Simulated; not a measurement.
AlSb, response to strain

Start from AlSb in the zinc blende structure (space group F-43m, No. 216; a = 6.226 Å). Axes: x, y, z lie along the cube axes.

Strains are applied to the cell and any free atomic positions relax; under biaxial strain the out-of-plane vector relaxes too.

Levels (PAW): PBE (420 eV, no spin-orbit coupling); r2SCAN (500 eV, scalar-relativistic without spin-orbit coupling).

The base cell above is that of PBE; each level relaxes its own structures.

Notes on the quantities. energy relative to the base: free energy F.

```json
[
 {"case": "biaxial strain +0.66 %, plane normal [001], relaxed out of plane", "energy relative to the base, PBE": "+0.6 meV/atom", "energy relative to the base, r2SCAN": "+0.7 meV/atom"},
 {"case": "biaxial strain −1.59 %, plane normal [110], relaxed out of plane", "energy relative to the base, PBE": "+5.0 meV/atom", "energy relative to the base, r2SCAN": "?"},
 {"case": "biaxial strain +0.63 %, plane normal [111], relaxed out of plane", "energy relative to the base, PBE": "+0.8 meV/atom", "energy relative to the base, r2SCAN": "?"}
]
```

**Question.** Some entries are withheld; estimate them.

**Answer.** 
- biaxial strain −1.59 %, plane normal [110], relaxed out of plane, energy relative to the base, r2SCAN: +5.5 meV/atom
- biaxial strain +0.63 %, plane normal [111], relaxed out of plane, energy relative to the base, r2SCAN: +0.9 meV/atom

The two levels differ by at most about 0.6 meV/atom. They put the cases in the same order.

Stability against distortions was not tested.
